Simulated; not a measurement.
## N on the 1x1 (101) surface of tetragonal HfO2 (a metastable polymorph) (cut with top plane O), one in a 2x1 cell, started at the site 'top O'

Host crystal: tetragonal HfO2, with a band gap (PBE, scalar-relativistic without spin-orbit coupling).

The numbers are results of r2SCAN, at the PBE geometry and the start's symmetry (plane waves to 500 eV, PAW), not measurements.

Model: 37-atom slab, 7.6 Å thick at the start under the adsorbate (thin: gaps and levels are the slab's own), 3x3x1 mesh, Fermi-Dirac 0.01 eV, dipole correction, single point; on the structure that PBE left under its start's symmetry; spin-polarised, ending with about 1.0 μB a cell; orders that need a larger cell were not tried, no spin-orbit, no U, no dispersion correction. The program's check for a lower electronic state was not made. At the end it is bonded to Hf + O. In PBE it is, or lies within 0.03 eV of, the lowest of the starts that converged; the order may differ at this level.

```yaml
energy of the end state, in which the adsorbate paired with a surface O atom, against ½ N2(g) at the same level: 3.49 eV
change_of_the_step_from_the_bottom_to_the_top_vacuum_level_against_the_clean_slab: 0.50 eV
height of the binding atom over the mean of the host atoms within 0.3 Å of the top one: 0.485 Å
magnetic_moment_of_the_cell: 1.00 μB
note: in the relaxation the adsorbate left its starting site by 0.8 Å
```

A negative adsorption energy means that the adsorbate is more stable on the surface than in its reference.
